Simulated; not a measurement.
Subject: the energy of the reaction as written. Reaction: Hf (hcp) + 2 Te (P3₁21) → cell A. A negative value means that the right-hand side lies lower.

Cell A: a layer of HfTe2 (CdI2 type, P-3m1), 3 atoms, hexagonal cell of 3.89 Å (13.1 Å²), symmetry P-3m1 within 0.02 Å, 3.6 Å thick under 16 Å of vacuum, in-plane vectors held at the crystal's; planes from bottom to top: Te | Hf | Te; all atoms within 0.5 Å of the crystal's sites, in a cell too small to show a reconstruction; spin state with PBE: run without spin, k-point mesh 9×9×1.
```yaml
crystal:
  lattice:
    - [3.88863, 0.00000, 0.00000]
    - [-1.94431, 3.36765, 0.00000]
    - [0.00000, 0.00000, 19.24936]
  atoms:
    - { symbol: Te, position: [0.66667, 0.33333, 0.40642] }
    - { symbol: Hf, position: [0.00000, 0.00000, 0.50000] }
    - { symbol: Te, position: [0.33333, 0.66667, 0.59358] }
```

Reference: Hf (hcp, P6₃/mmc), 2 atoms in the cell, k-point mesh 24×24×12 on the run's own vectors. Conventional cell: a = b = 3.1697 Å, c = 5.0229 Å, α = β = 90.00°, γ = 120.00°.

Reference: Te (P3₁21), 3 atoms in the cell, k-point mesh 12×12×6 on the run's own vectors. Conventional cell: a = b = 4.3164 Å, c = 5.9666 Å, α = β = 90.00°, γ = 120.00°.

All numbers come from an electronic-structure code, plane waves with PAW, the program's default PAW set, cutoff 420 eV. The structures are at rest with PBE+D3(BJ), within the held lattices; other levels are single points on them. Neutral cells; Fermi-Dirac smearing of at most 0.10 eV in the solids, energies taken to zero width. The lattices are those relaxed with PBE+D3(BJ), so at other levels the solids can be strained, which adds to the spread. A dispersion term (D3(BJ), or D4 for r2SCAN) was computed beside these levels and is taken off wherever the name lacks it. No zero-point or thermal terms. The runs are scalar-relativistic, without spin-orbit coupling.

**Question.** What value does PBE+D3(BJ) give?

**Answer.** -2.02 eV, for Hf (hcp) + 2 Te (P3₁21) → cell A.

**Question.** What do the other levels give, and how wide is the spread?

**Answer.** 
```
Functional  value (eV)  less PBE+D3(BJ)
----------  ----------  ---------------
PBE              -2.47            -0.45
```

The levels shown span 0.45 eV, from PBE (-2.47) to PBE+D3(BJ) (-2.02).
